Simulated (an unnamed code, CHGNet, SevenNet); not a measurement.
## PbI2 (R-3m, No. 166, 6 atoms in the primitive cell; start mp-540789): lattice parameter c of the hexagonal cell (18 atoms) by level of theory

No measured value is used here.

```csv
level (code),value (Å)
CHGNet 0.3.0,47.594
CHGNet-r²SCAN,44.975
SevenNet-0,47.555
LDA (unnamed code),40.942
PBE (unnamed code),___
PBEsol (unnamed code),___
PBE-D3(BJ) (unnamed code),42.080
r²SCAN (unnamed code),___
r²SCAN+rVV10 (unnamed code),42.432
```

Q: What belongs in the gaps?

A: 
- PBE (unnamed code), value (Å): 47.033
- PBEsol (unnamed code), value (Å): 42.591
- r²SCAN (unnamed code), value (Å): 43.997

Density-functional levels without +SOC have no spin–orbit coupling. At every level the cell keeps the start's R-3m symmetry, so it can be a saddle point above a distorted one. Cutoffs differ between the levels. The unnamed code's density-functional and Hartree–Fock values are scalar-relativistic unless marked +SOC, with PAW data made under PBE.

Machine-learned potentials (CHGNet 0.3.0, CHGNet-r²SCAN, SevenNet-0) are trained on DFT data: a solid inside that data is no test of them.

A start named mp-… is a Materials Project structure, which need not be a measured phase.
